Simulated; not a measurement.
A calculation on cubic perovskite PbTiO₃ (cubic high-temperature phase) returned lattice constant a 3.966 Å, bulk modulus 173 GPa, band gap 1.62 eV.

For reference: lattice constant a 3.93 Å (measured, 0 K, cubic phase extrapolated to 0 K; as tabulated in Bilc et al. (2008), arXiv:0805.0753).

Problem. Which level of theory produced these numbers?
A. PBEsol
B. HSE06
C. r²SCAN+SOC
D. PBE+SOC

Solution. D, PBE+SOC

The others give: PBEsol 3.919 Å, 190 GPa, 1.57 eV; HSE06 3.923 Å, 197 GPa, 2.72 eV; r²SCAN+SOC 3.935 Å, 192 GPa, 1.88 eV.

Unless a cell is named, each level is at its own relaxed cell (HSE06 12.07, PBE+SOC 12.48, PBEsol 12.04, r²SCAN+SOC 12.18 Å³/atom).

Levels without +SOC have no spin–orbit coupling; where heavier elements are present it shifts gaps, mostly down, and can invert bands. Density-functional gaps are differences of (generalised) Kohn–Sham levels.

Caveats: the relaxation could not lower the start's symmetry, so the cell can be a saddle point above a distorted one (PBEsol, HSE06, r²SCAN+SOC, PBE+SOC). The program's density-functional and Hartree–Fock values are scalar-relativistic unless marked +SOC, with PAW data made under PBE.
